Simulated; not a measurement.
The reference is SnS2 in the CdI2 type structure (space group P-3m1, No. 164; a = 3.669 Å, c = 5.806 Å; layered, stacked along the Cartesian z axis). Axes: x lies along a and z along c of the hexagonal cell.

(Cell as relaxed with PBE-D3(BJ).)

Levels (PAW): PBE-D3(BJ) (420 eV, no SOC); r2SCAN+rVV10 (500 eV, no spin-orbit coupling).

Each level relaxes its own structure.

```json
[
 {"base": "volume per atom", "PBE-D3(BJ)": "22.57 Å³", "r2SCAN+rVV10": "23.07 Å³"},
 {"base": "lattice parameter a", "PBE-D3(BJ)": "3.669 Å", "r2SCAN+rVV10": "3.661 Å"},
 {"base": "band gap", "PBE-D3(BJ)": "1.27 eV", "r2SCAN+rVV10": "1.76 eV"}
]
```

It is then changed as follows: biaxial strain +1.08 %, plane normal [001], relaxed out of plane (Cartesian); in-plane vectors clamped, the third vector and the atoms free.

| quantity | PBE-D3(BJ) | r2SCAN+rVV10 |
|---|---|---|
| band gap | 1.14 eV | 1.63 eV |
| smallest direct gap | 1.42 eV | 2.07 eV |
| gap character | indirect, Γ → k = (0, 0.400, -1/3) in the run's primitive reciprocal basis | indirect, Γ → L–M (33 % along) |
| mean in-plane stress (compression positive) | -1.5 GPa | -1.7 GPa |

PBE-D3(BJ)'s band gap lies 0.49 eV below r2SCAN+rVV10's; PBE-D3(BJ)'s smallest direct gap lies 0.65 eV below r2SCAN+rVV10's; both find an indirect gap from Γ, with the conduction-band minimum at slightly different k-points, which the k-mesh resolves only coarsely; PBE-D3(BJ)'s in-plane stress lies 0.2 GPa above r2SCAN+rVV10's. Neither level is exact; r2SCAN+rVV10 is the comparison here, not a measurement.

Whether these cells are dynamically stable was not tested.
